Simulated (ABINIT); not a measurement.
# A self-consistent single point of Zr₄S₃N₂ (C2/m, 9 atoms in the cell) with ABINIT

Method: LDA (PW92), norm-conserving pseudopotentials (PseudoDojo nc-sr-04 LDA standard) (plane waves; ABINIT 10.0.3).

Input as run:

```
# Zr4S3N2, PseudoDojo nc-sr-04 LDA standard
pp_dirpath "./"
pseudos "Zr.upf, S.upf, N.upf"
acell 3*1.0
rprim
        11.3850386522   -3.2691600552    0.0000000000
        11.3850386522    3.2691600552    0.0000000000
       -11.3269711479   -0.0000000000   13.7249428931
natom 9
ntypat 3
znucl 40 16 7
typat 1 1 1 1 2 2 2 3 3
xred
         0.7711300000    0.7711300000    0.6547000000
         0.2288700000    0.2288700000    0.3453000000
         0.3952200000    0.3952200000    0.0981500000
         0.6047800000    0.6047800000    0.9018500000
         0.0000000000    0.0000000000    0.0000000000
         0.1527500000    0.1527500000    0.7410200000
         0.8472500000    0.8472500000    0.2589800000
         0.6363500000    0.6363500000    0.3652900000
         0.3636500000    0.3636500000    0.6347100000
ecut 42 Ha
ixc 7
occopt 3
tsmear 0.00367493
nband 48
kptopt 1
ngkpt 6 6 3
nshiftk 1
shiftk 0 0 0
nstep 80
tolvrs 1.0e-12
prtwf 0
prtden 0
enunit 2
```

The program printed (abridged):

```
 Symmetries : space group C2/m (# 12); Bravais mC (1-face-center monocl.)

 -outvars: echo values of preprocessed input variables --------
            acell      1.0000000000E+00  1.0000000000E+00  1.0000000000E+00 Bohr
             ecut      4.20000000E+01 Hartree
           enunit           2
              ixc           7
         kptrlatt        6    0    0      0    6    0      0    0    3
          kptrlen      3.92299207E+01
            natom           9
            nband          48
            ngfft          72      72     108
             nkpt          34
            nstep          80
             nsym           4
           ntypat           3
           occopt           3
            rprim      1.1385038652E+01 -3.2691600552E+00  0.0000000000E+00
                       1.1385038652E+01  3.2691600552E+00  0.0000000000E+00
                      -1.1326971148E+01 -0.0000000000E+00  1.3724942893E+01
          spgroup          12
           tolvrs      1.00000000E-12
           tsmear      3.67493000E-03 Hartree
            typat      1  1  1  1  2  2  2  3  3
             xred      7.7113000000E-01  7.7113000000E-01  6.5470000000E-01
                       2.2887000000E-01  2.2887000000E-01  3.4530000000E-01
                       3.9522000000E-01  3.9522000000E-01  9.8150000000E-02
                       6.0478000000E-01  6.0478000000E-01  9.0185000000E-01
                       0.0000000000E+00  0.0000000000E+00  0.0000000000E+00
                       1.5275000000E-01  1.5275000000E-01  7.4102000000E-01
                       8.4725000000E-01  8.4725000000E-01  2.5898000000E-01
                       6.3635000000E-01  6.3635000000E-01  3.6529000000E-01
                       3.6365000000E-01  3.6365000000E-01  6.3471000000E-01
            znucl       40.00000   16.00000    7.00000

== DATASET  1 ==================================================================

 Exchange-correlation functional for the present dataset will be:
  LDA: Perdew-Wang 92 LSD fit to Ceperley-Alder data - ixc=7
 Citation for XC functional:
  J.P.Perdew and Y.Wang, PRB 45, 13244 (1992)

 Real(R)+Recip(G) space primitive vectors, cartesian coordinates (Bohr,Bohr^-1):
 R(1)= 11.3850387 -3.2691601  0.0000000  G(1)=  0.0439173 -0.1529445  0.0362442
 R(2)= 11.3850387  3.2691601  0.0000000  G(2)=  0.0439173  0.1529445  0.0362442
 R(3)=-11.3269711  0.0000000 13.7249429  G(3)=  0.0000000  0.0000000  0.0728600
 Unit cell volume ucvol=  1.0216714E+03 bohr^3
 Angles (23,13,12)=  1.27719104E+02  1.27719104E+02  3.20423379E+01 degrees

 getcut: wavevector=  0.0000  0.0000  0.0000  ngfft=  72  72 108
         ecut(hartree)=     42.000   => boxcut(ratio)=   2.08031

12 -1012 2 -1 1584                            pspcod,pspxc,lmax,lloc,mmax
     nproj     2     2     2

12 -1012 2 -1 1132                            pspcod,pspxc,lmax,lloc,mmax
     nproj     2     2     2

12 -1012 1 -1 1058                            pspcod,pspxc,lmax,lloc,mmax
     nproj     2     2     0

   8.51622370E+03                                ecore*ucvol(ha*bohr**3)

_setup2: Arith. and geom. avg. npw (full set) are   13284.120   13284.104

--- !BeginCycle
solver: {iscf: 7, nstep: 80, nline: 4, wfoptalg: 0, }
tolerances: {tolvrs: 1.00E-12, }
...

     iter   Etot(hartree)      deltaE(h)  residm     vres2
 ETOT  1  -256.42791579395    -2.564E+02 6.407E-02 1.094E+04
 ETOT  2  -255.62529717594     8.026E-01 3.680E-02 2.302E+04
 ETOT  3  -257.14446691924    -1.519E+00 8.919E-03 8.333E+02
 ETOT  4  -257.18968097161    -4.521E-02 5.578E-03 1.796E+02
 ETOT  5  -257.19325124631    -3.570E-03 1.450E-03 2.009E+01
 ETOT  6  -257.19423677375    -9.855E-04 1.901E-03 2.891E-01
   [... 6 lines left out ...]
 ETOT 13  -257.19425225466    -1.086E-11 5.680E-04 9.161E-09
 ETOT 14  -257.19425225465     1.529E-11 5.854E-04 8.107E-10
 ETOT 15  -257.19425225465    -4.889E-12 5.016E-04 5.115E-11
 ETOT 16  -257.19425225467    -1.188E-11 5.851E-04 3.452E-12
 ETOT 17  -257.19425225465     1.336E-11 4.483E-04 4.324E-13

 At SCF step   17       vres2   =  4.32E-13 < tolvrs=  1.00E-12 =>converged.

 Cartesian components of stress tensor (hartree/bohr^3)
  sigma(1 1)=  1.89571677E-04  sigma(3 2)=  0.00000000E+00
  sigma(2 2)=  1.61569078E-04  sigma(3 1)=  1.12291186E-06
  sigma(3 3)=  2.06822301E-04  sigma(2 1)=  0.00000000E+00

 ----iterations are completed or convergence reached----

 reduced coordinates (array xred) for    9 atoms
       0.771130000000      0.771130000000      0.654700000000
       0.228870000000      0.228870000000      0.345300000000
       0.395220000000      0.395220000000      0.098150000000
       0.604780000000      0.604780000000      0.901850000000
       0.000000000000      0.000000000000      0.000000000000
       0.152750000000      0.152750000000      0.741020000000
       0.847250000000      0.847250000000      0.258980000000
       0.636350000000      0.636350000000      0.365290000000
       0.363650000000      0.363650000000      0.634710000000
 cartesian forces (eV/Angstrom) at end:
    1      0.15445922685571    -0.00000000000000    -0.07169558384782
    2     -0.15445922685571    -0.00000000000000     0.07169558384782
    3      0.27868177923801    -0.00000000000000     0.21390458239142
    4     -0.27868177923801     0.00000000000000    -0.21390458239142
    5     -0.00000000000000    -0.00000000000000    -0.00000000000000
    6      0.04818810688828    -0.00000000000000     0.15485060037533
    7     -0.04818810688828    -0.00000000000000    -0.15485060037533
    8      0.11667366041001    -0.00000000000000     0.01708422853104
    9     -0.11667366041001    -0.00000000000000    -0.01708422853104
 frms,max,avg= 1.1944998E-01 2.7868178E-01   0.000E+00  0.000E+00  0.000E+00 e/A
 length scales=  1.000000000000  1.000000000000  1.000000000000 bohr
              =  0.529177208590  0.529177208590  0.529177208590 angstroms
 Fermi (or HOMO) energy (hartree) =   0.35991   Average Vxc (hartree)=  -0.42295
 Eigenvalues (hartree) for nkpt=  34  k points:
 kpt#   1, nband= 48, wtk=  0.00926, kpt=  0.0000  0.0000  0.0000 (reduced coord)
  -1.46695   -1.46428   -1.45297   -1.45124   -0.67796   -0.66796   -0.66485   -0.66064
  -0.65727   -0.65539   -0.65443   -0.65103   -0.64713   -0.64647   -0.64280   -0.64062
  -0.19965   -0.15978   -0.15379   -0.13687   -0.13338    0.10265    0.12257    0.14265
   0.16289    0.16488    0.18279    0.18311    0.19270    0.19759    0.20288    0.23652
   0.24717    0.24786    0.27883    0.28500    0.32256    0.34010    0.36459    0.37816
   0.39231    0.40368    0.40622    0.42451    0.43915    0.43991    0.44730    0.46021
      occupation numbers for kpt#   1
   2.00000    2.00000    2.00000    2.00000    2.00000    2.00000    2.00000    2.00000
   2.00000    2.00000    2.00000    2.00000    2.00000    2.00000    2.00000    2.00000
   2.00000    2.00000    2.00000    2.00000    2.00000    2.00000    2.00000    2.00000
   2.00000    2.00000    2.00000    2.00000    2.00000    2.00000    2.00000    2.00000
   2.00000    2.00000    2.00000    2.00000    1.99992    1.99091    0.43741    0.01383
   0.00030    0.00001    0.00001    0.00000    0.00000    0.00000    0.00000    0.00000
 prteigrs : prtvol=0 or 1, do not print more k-points.

 Fermi (or HOMO) energy (eV) =   9.79365   Average Vxc (eV)= -11.50916
 Eigenvalues (   eV  ) for nkpt=  34  k points:
 kpt#   1, nband= 48, wtk=  0.00926, kpt=  0.0000  0.0000  0.0000 (reduced coord)
 -39.91766  -39.84497  -39.53732  -39.49030  -18.44821  -18.17603  -18.09143  -17.97694
 -17.88513  -17.83403  -17.80790  -17.71546  -17.60924  -17.59145  -17.49139  -17.43227
  -5.43287   -4.34787   -4.18489   -3.72434   -3.62936    2.79313    3.33518    3.88175
   4.43255    4.48652    4.97403    4.98270    5.24357    5.37681    5.52078    6.43617
   6.72582    6.74450    7.58744    7.75512    8.77719    9.25468    9.92097   10.29036
  10.67532   10.98460   11.05386   11.55152   11.94991   11.97046   12.17161   12.52301
 prteigrs : prtvol=0 or 1, do not print more k-points.

--- !EnergyTerms
comment             : Components of total free energy in Hartree
kinetic             :  8.35490237977778E+01
hartree             :  4.41730508899405E+01
xc                  : -5.57363457225116E+01
Ewald energy        : -1.93119166206288E+02
psp_core            :  8.33558003966109E+00
local_psp           : -1.67899251882321E+02
non_local_psp       :  2.35058450820842E+01
internal            : -2.57191264001656E+02
'-kT*entropy'       : -2.98825299533645E-03
total_energy        : -2.57194252254652E+02
total_energy_eV     : -6.99861152468700E+03
band_energy         : -2.19127480045924E+01
...

-Cartesian components of stress tensor (GPa)         [Pressure= -5.4719E+00 GPa]
- sigma(1 1)=  5.57739036E+00  sigma(3 2)=  0.00000000E+00
- sigma(2 2)=  4.75352560E+00  sigma(3 1)=  3.30372021E-02
- sigma(3 3)=  6.08492115E+00  sigma(2 1)=  0.00000000E+00

 Calculation completed.
```

The run converged in 17 iterations.

The starting cell comes from a database of computed structures (which also holds hypothetical and non-ambient phases and stackings), without a prior relaxation at this level. Its lattice was rescaled by a random factor within 2.5 % of one. With a pressure of about -5 GPa the cell is away from its equilibrium volume at this level.

Cost on one core of a shared machine: roughly 50 min.
